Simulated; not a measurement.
Si (Fd-3m) under uniaxial stress along [001] (compression positive): hole conductivity mass by PBE with spin-orbit coupling, rigid bands (plane waves, PAW). The unloaded cell, whose axes the loads refer to:

```cif
data_Si8
_chemical_formula_sum 'Si8'
_space_group_name_H-M_alt 'Fd-3m :1'
_space_group_IT_number 227
_space_group_name_Hall 'F 4d 2 3 -1d'
_cell_length_a 5.43366
_cell_length_b 5.43366
_cell_length_c 5.43366
_cell_angle_alpha 90.000
_cell_angle_beta 90.000
_cell_angle_gamma 90.000
loop_
_atom_site_label
_atom_site_type_symbol
_atom_site_symmetry_multiplicity
_atom_site_Wyckoff_symbol
_atom_site_fract_x
_atom_site_fract_y
_atom_site_fract_z
_atom_site_occupancy
Si1 Si 8 b 0.50000 0.50000 0.50000 1
```
(The calculation used a cell of 2 atoms; values per cell refer to that cell.)

```json
[
 {"uniaxial stress along [001] (compression positive) (GPa)": "-5.4", "volume per atom (Å³)": "20.44", "hole conductivity mass (mₑ)": "0.271"},
 {"uniaxial stress along [001] (compression positive) (GPa)": "-1.8", "volume per atom (Å³)": "20.18", "hole conductivity mass (mₑ)": "0.318"},
 {"uniaxial stress along [001] (compression positive) (GPa)": "0", "volume per atom (Å³)": "20.05", "hole conductivity mass (mₑ)": "?"},
 {"uniaxial stress along [001] (compression positive) (GPa)": "1.8", "volume per atom (Å³)": "19.92", "hole conductivity mass (mₑ)": "0.334"}
]
```

Fit a straight line to ln(hole conductivity mass) against the load over the rows given, and predict the row at 0 GPa.

The means are x̄ = -1.800 GPa and ȳ = -1.1827; Σ(x − x̄)(y − ȳ) = 0.7525 and Σ(x − x̄)² = 25.92, so the slope is 2.90 % per GPa, and the rows given lie within 3.7 % of the line. At 0 GPa the line gives 0.323 mₑ; the calculation gives 0.362 mₑ, 11 % from it, so the trend bends or changes character over this range.

Masses are for dilute carriers at 300 K, harmonic means over directions unless an axis is named. Stresses and pressures are the targets of the relaxation. The structure type is held at every load. Geometry: cell and atoms relaxed with PBEsol.
